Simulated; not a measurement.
Start of a relaxation of Ga(As,N,Bi) alloy cell Bi2Ga8As3N3 (zinc blende start), prepared with a machine-learned potential:

```xyz
16
Lattice="0.1017 5.8941 5.3716 5.3308 0.1353 5.3354 5.3711 5.8986 0.0977" Properties=species:S:1:pos:R:3 pbc="T T T"
Ga     0.0284    -0.6903    -0.0467
Ga     2.9378     3.3192     0.3020
Ga     2.9044    -0.0379     2.5355
Ga     5.2268     3.0524     2.6095
Ga    -0.0025     3.7477     2.6207
Ga     2.7241     5.1984     2.7316
Ga     2.7113     3.3769     5.3523
Ga     5.2698     5.8816     5.6490
Bi     1.0558     1.5246     1.2721
N      4.0595     4.2609     1.5111
As     4.0546     1.5302     4.1688
As     6.6719     4.5525     4.0509
N      1.4635     4.3856     4.0510
Bi     4.0100     7.4262     3.7871
N      4.0382     4.7198     6.6697
As     6.9020     7.4413     6.8021
```

Method: PBE (plane waves to 420 eV, PAW). Spin–orbit coupling is left out. Its k-point mesh 4×4×4, Fermi–Dirac width 0.01 eV.

Held fixed: nothing of the cell; free forces relaxed under 0.03 eV/Å.

Problem. What does it relax into, and how much energy is released?

Solution. The energy falls by 0.891 eV, and the end has space group Cm.

```xyz
16
Lattice="0.3971 5.7273 5.7150 5.8293 0.2512 5.8287 5.7148 5.7272 0.3977" Properties=species:S:1:pos:R:3 pbc="T T T"
Ga    -0.1000    -0.3354    -0.1040
Ga     3.1383     3.3709     0.4800
Ga     3.3046    -0.0706     2.8830
Ga     5.6111     3.2837     2.9527
Ga     0.3021     3.2934     2.9615
Ga     2.9515     5.3919     2.9571
Ga     2.5246     2.8677     5.1836
Ga     5.9394     5.6571     6.3609
Bi     1.5578     1.3155     1.3895
N      4.3571     4.3789     1.6991
As     4.4105     1.6357     4.3377
As     7.3125     4.4649     4.6543
N      1.5738     4.3010     4.2328
Bi     4.4451     7.0430     4.6147
N      5.0254     4.6149     7.6842
As     7.3940     7.3631     7.4675
```
